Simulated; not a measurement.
Pressure series in Mn3N2

The reference is Mn3N2 (space group I4/mmm, No. 139; a = 2.794 Å, c = 11.850 Å; ferromagnetic; a cell from a computed database, its experimental status unchecked).

Cell and atoms are relaxed at each pressure.

Calculations: PBEsol, PAW, 420 eV (no SOC).

```
pressure (GPa)  volume per atom (Å³/atom)
--------------  -------------------------
-1                                  9.291
0                                   9.253
0.3                                 9.241
0.7                                     ?
1.5                                 9.196
3                                   9.139
```

### Question
Fit the third-order Birch–Murnaghan form P(V) = (3B₀/2)[(V₀/V)^(7/3) − (V₀/V)^(5/3)]·[1 + (3/4)(B₀′ − 4)((V₀/V)^(2/3) − 1)] (squares taken in P) to the rows shown and predict the withheld row.

### Answer
Least squares on the printed values gives V₀ = 9.253 Å³/atom, B₀ = 243 GPa, B₀′ = -0.2; this predicts 9.226 Å³/atom, and the run gives 9.226 Å³/atom, in agreement. The fitted B₀′ carries no physical meaning: over so narrow a pressure range it hangs on the rounding of the volumes, while the interpolated volume hardly depends on it.

Other magnetic orders, which the real material may have, were not ruled out. Load acts through the strain it causes; cell and atoms are relaxed under it. No phonon test of stability was made.
